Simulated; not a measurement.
# GeTe (alpha GeTe, R3m, No. 160, 2 atoms in the cell): cohesive energy by level of theory

No measured value is used here.

| level (code) | value (eV/atom) | cell (Å³/atom) |
|---|---|---|
| LDA | 4.02 | 25.55 |
| PBE | ? | 28.16 |
| PBEsol | 3.58 | 26.17 |
| r²SCAN | 3.10 | 27.99 |

Q: What belongs in the gaps?

A: 
- PBE, value (eV/atom): 3.16

Free atoms are spin-polarised, in the lowest state found; at levels without +SOC their spin–orbit coupling is left out.  Density-functional levels without +SOC have no spin–orbit coupling, which shifts binding energies of heavy elements. Each level is taken at its own relaxed cell. Cutoffs differ between the levels. The program's density-functional and Hartree–Fock values are scalar-relativistic unless marked +SOC, with PAW data made under PBE.

The starting cell was built from the alpha GeTe prototype, the known low-temperature phase of GeTe, and cell and atoms were then relaxed at each level.
